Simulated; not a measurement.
Computed paths: interstitial Na in monoclinic HfO2, charge state +1

System: interstitial Na in monoclinic HfO2 (charge state +1). Method: PBE, PAW (plane waves to 420 eV).

Settings: 96 host sites, the relaxed PBE lattice, the Γ point alone, smearing 0.01 eV, spin-restricted, no image-charge correction. No zero-point or tunnelling terms. Spin-orbit coupling is left out. The charge state is imposed; whether it is stable for some Fermi level was not computed. Sites that were not tried may lie lower.

Barriers: single points on a 2×2×2 k-point mesh shifted by half a step at the bands' geometries.

| Route | Start site over the lowest site run (eV) | Hop (Å) | Forward barrier (eV) | Backward barrier (eV) | Neighbours at the start | Neighbours at the saddle | Saddle order | Forward, on the band's own sampling (eV) |
|---|---|---|---|---|---|---|---|---|
| a direct jump of one Na atom | 0.00 | 1.32 | 0.10 | 0.10 | Hf at 2.48; O at 2.05, O at 2.06, O at 2.17, O at 2.23, O at 2.28 Å | 2 Hf at 2.55; 4 O at 2.09, 2 O at 2.61 Å | not checked, on a symmetry element | 0.10 |
| a direct jump of one Na atom | 0.00 | 3.45 | 2.76 | 2.76 | Hf at 2.48; O at 2.05, O at 2.06, O at 2.17, O at 2.23, O at 2.28 Å | Hf at 2.38; O at 1.93, O at 1.96, 2 O at 2.09 Å | not checked | 2.75 |

Paths come from CI-NEB runs. Of the routes that converged and passed our checks, the lowest saddle point lies 0.099 eV above the lowest of the sites run (a direct jump of one Na atom); other sites, such as split forms, and other routes may lie lower. This short hop only takes Na back and forth between two paired sites, so its barrier alone isn't that of long-range migration. A band can be held on a symmetry element, so unchecked saddle points there may be too high.
